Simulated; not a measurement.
## Migration barriers: Se vacancy in monolayer InSe, neutral cell

Defect: Se vacancy in monolayer InSe, neutral cell. Level of theory: PBE, PAW (plane waves to 420 eV).

Settings: 36 host sites, the relaxed PBE lattice, the Γ point alone, smearing 0.01 eV, spin-restricted, no image-charge correction. No zero-point or tunnelling terms. The charge state is imposed; whether it is stable for some Fermi level was not computed. Forms of the defect that were not tried may lie lower.

Barriers: single points on a 2×2×1 k-point mesh through Γ at the bands' geometries (they differ from the bands' own by up to 0.33 eV, and are uncertain by about as much).

```json
[
 {"Route": "one Se atom jumps into the vacancy from a nearby Se site", "Start site over the lowest site run (eV)": "0.00", "Hop (Å)": "3.88", "Forward barrier (eV)": "1.39", "Backward barrier (eV)": "1.39", "Neighbours at the start": "In at 2.68, In at 2.71, In at 2.72 Å", "Neighbours at the saddle": "In at 2.57, 2 In at 2.81 Å", "Saddle order": "not checked, on a symmetry element", "Forward, on the band's own sampling (eV)": "1.06"}
]
```

Paths come from CI-NEB runs.  A band can be held on a symmetry element, so unchecked saddle points there may be too high.
